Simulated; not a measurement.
Start of a relaxation of (SiC)7/(AlN)7 zinc blende (110) superlattice on SiC -3.0% (AlN held in this type, which need not be the stable form):

```
CELL_PARAMETERS angstrom
      3.00414     0.00000     0.00000
      0.00000     4.24839     0.00000
      0.00000     0.00000    22.21879
ATOMIC_POSITIONS crystal
  Si 0.00000 0.00000 0.00000
  C  0.50000 0.25000 0.00000
  Si 0.50000 0.50000 0.07116
  C  0.00000 0.75000 0.07116
  Si 0.00000 0.00000 0.14232
  C  0.50000 0.25000 0.14232
  Si 0.50000 0.50000 0.21347
  C  0.00000 0.75000 0.21347
  Si 0.00000 0.00000 0.28463
  C  0.50000 0.25000 0.28463
  Si 0.50000 0.50000 0.35579
  C  0.00000 0.75000 0.35579
  Si 0.00000 0.00000 0.42695
  C  0.50000 0.25000 0.42695
  Al 0.50000 0.50000 0.49838
  N  0.00000 0.75000 0.49838
  Al 0.00000 0.00000 0.57008
  N  0.50000 0.25000 0.57008
  Al 0.50000 0.50000 0.64178
  N  0.00000 0.75000 0.64178
  Al 0.00000 0.00000 0.71347
  N  0.50000 0.25000 0.71347
  Al 0.50000 0.50000 0.78517
  N  0.00000 0.75000 0.78517
  Al 0.00000 0.00000 0.85687
  N  0.50000 0.25000 0.85687
  Al 0.50000 0.50000 0.92857
  N  0.00000 0.75000 0.92857
```

These are PBE (plane waves to 420 eV, PAW) values and carry that method's errors. Scalar-relativistic, without spin–orbit coupling. Its k-point mesh 8×6×1, Fermi–Dirac width 0.01 eV.

Held fixed: cell quantities a, b, angles; free forces relaxed under 0.02 eV/Å.

Question: What does it relax into, and how much energy is released?

Answer: The energy falls by 0.419 eV, and the end has space group Pmm2, which the start had and the run cannot lower.

```
CELL_PARAMETERS angstrom
      3.00414     0.00000     0.00000
      0.00000     4.24839     0.00000
      0.00000     0.00000    22.06610
ATOMIC_POSITIONS crystal
  Si 0.00000 0.98971 0.00122
  C  0.50000 0.23467 0.00179
  Si 0.50000 0.47975 0.07185
  C  0.00000 0.73460 0.07098
  Si 0.00000 0.98041 0.14241
  C  0.50000 0.23529 0.14275
  Si 0.50000 0.47985 0.21347
  C  0.00000 0.73485 0.21347
  Si 0.00000 0.98041 0.28453
  C  0.50000 0.23529 0.28420
  Si 0.50000 0.47975 0.35509
  C  0.00000 0.73460 0.35597
  Si 0.00000 0.98971 0.42573
  C  0.50000 0.23467 0.42516
  Al 0.50000 0.50374 0.49704
  N  0.00000 0.77086 0.49653
  Al 0.00000 0.01344 0.56928
  N  0.50000 0.27215 0.57010
  Al 0.50000 0.51306 0.64164
  N  0.00000 0.77228 0.64130
  Al 0.00000 0.01312 0.71347
  N  0.50000 0.27225 0.71347
  Al 0.50000 0.51306 0.78531
  N  0.00000 0.77228 0.78565
  Al 0.00000 0.01344 0.85767
  N  0.50000 0.27215 0.85685
  Al 0.50000 0.50374 0.92991
  N  0.00000 0.77086 0.93042
```
